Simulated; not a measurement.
Unnamed-code run on a (110) slab of GeTe (cut from a parent of space group no. 160; 10 atoms in the cell): self-consistent single point.

Method of the run: PBE (plane waves, PAW; the unnamed code).

```
CELL_PARAMETERS angstrom
      6.09541     0.00000     0.00000
     -5.79225     4.40557     0.00000
      0.00000     0.00000    22.40310
ATOMIC_POSITIONS crystal
  Ge 0.97669 0.73446 0.31246
  Ge 0.97669 0.23446 0.40623
  Ge 0.97669 0.73446 0.50000
  Ge 0.97669 0.23446 0.59377
  Ge 0.97669 0.73446 0.68754
  Te 0.58633 0.80755 0.31246
  Te 0.58633 0.30755 0.40623
  Te 0.58633 0.80755 0.50000
  Te 0.58633 0.30755 0.59377
  Te 0.58633 0.80755 0.68754
```

Reference input (self-consistent single point, DFT, PBE, plane waves, default PAW files): basis.ecutwfc = 420 eV; kpoints.mp_grid.grid = 3 3 1; hamiltonian.xc = pbe; hamiltonian.pseudopotentials = {kind: paw} (the program's default PAW files); scf.occupations.method = fermi_dirac; scf.occupations.width = 0.05 eV. This run's input differs from it in these lines:

Unnamed-code input:
```diff
@@ -19,3 +19,3 @@
 kpoints:
-  mp_grid: { grid: [3, 3, 1] }
+  mp_grid: { grid: [6, 5, 1] }
 hamiltonian:
```

The program printed (abridged):

```
SCF iter   1: F=—  HF=-56374.021381 eV  |F-HF|=—  |Δ(HF+E_count)|=         —  Δρ=2.14e-3  dr2=1.16e-1  ethr=1.77e-3  ⟨swp⟩=7.8  Hψ=5717  notcnv=0  defer=20
all-band conjugate gradients solve this SCF's bands
preconditioner: auto → Resta (q_TF=auto, 2.164 Å⁻¹)
SCF iter   2: F=—  HF=-56374.007401 eV  |F-HF|=—  |Δ(HF+E_count)|=   1.40e-2  Δρ=1.13e-3  dr2=6.60e-2  ethr=7.71e-5  ⟨swp⟩=2.9  Hψ=2230  notcnv=0  defer=91
   [... lines left out ...]
SCF iter   5: F=—  HF=-56374.001648 eV  |F-HF|=—  |Δ(HF+E_count)|=   1.19e-4  Δρ=8.64e-5  dr2=5.82e-5  ethr=5.27e-7  ⟨swp⟩=2.0  Hψ=1731  notcnv=0  defer=91
SCF iter   6: F=—  HF=-56374.001642 eV  |F-HF|=—  |Δ(HF+E_count)|=   6.39e-6  Δρ=2.58e-5  dr2=6.51e-6  ethr=3.88e-8  ⟨swp⟩=2.0  Hψ=2246  notcnv=0  defer=91
SCF iter   7: F=—  HF=-56374.001645 eV  |F-HF|=—  |Δ(HF+E_count)|=   3.03e-6  Δρ=1.10e-5  dr2=9.33e-7  ethr=4.34e-9  ⟨swp⟩=2.0  Hψ=2155  notcnv=0  defer=91
SCF iter   8: F=-56374.001645 eV  HF=-56374.001645 eV  |F-HF|=4.26e-9  |Δ(HF+E_count)|=   7.94e-7  Δρ=3.28e-6  dr2=9.10e-8  ethr=6.67e-11  ⟨swp⟩=11.4  Hψ=7111  notcnv=0
SCF 1 converged in 8 iterations: F = -56374.001645 eV  dr2 = 9.10e-8
Free energy (F): -56374.001645 eV
Internal energy: -56374.000196 eV  (E = F + TS)
E sigma→0 (E₀):  -56374.000921 eV
Entropy (-TS):   -0.001449 eV (-0.145 meV/atom)
Fermi energy:    1.685689 eV
--- Forces (eV/Å), atoms counted from 1 ---
  atom   1  Ge    -0.61249949     0.23112390     0.48595789
  atom   2  Ge     0.35945565     0.27632563    -0.58143432
  atom   3  Ge    -0.30899841     0.29255651     0.00000000
  atom   4  Ge     0.35945565     0.27632563     0.58143432
  atom   5  Ge    -0.61249949     0.23112390    -0.48595789
  atom   6  Te     0.52032140    -0.03961371     0.24448765
  atom   7  Te    -0.22264830    -0.34391478    -0.45394253
  atom   8  Te     0.21974428    -0.54036397     0.00000000
  atom   9  Te    -0.22264830    -0.34391478     0.45394253
  atom  10  Te     0.52032140    -0.03961371    -0.24448765
--- Stress (GPa, compression-positive) ---
       -0.924597       0.060196       0.000000
        0.060196      -0.729331       0.000000
        0.000000       0.000000      -0.476141
  P = ⅓ Tr σ = -0.7100 GPa (-7.100 kbar)
  The stress holds the Pulay correction. Without it, at fixed plane waves, as pw.x and ABINIT print it: P = -0.7217 GPa
```

The run converged in 8 iterations. Against the reference run the free energy goes up by 10.9 meV/atom, the largest force goes from 0.775 to 0.815 eV/Å and the gap on the mesh goes from 0.569 to 0.509 eV.

The starting cell comes from a database of computed structures (which also holds hypothetical and non-ambient phases and stackings), without a prior relaxation at this level. The slab is cut from that crystal, and its faces are unrelaxed. Its lattice was rescaled by up to half a per cent. Spin-orbit coupling is off. Spin polarisation is off, though cut faces can carry moments; a gap of a slab can lie between surface states. Another mesh or the band path of this cell gives a smaller gap, so this value is not converged in the mesh.

Cost on one core of a shared machine: roughly 40 s.
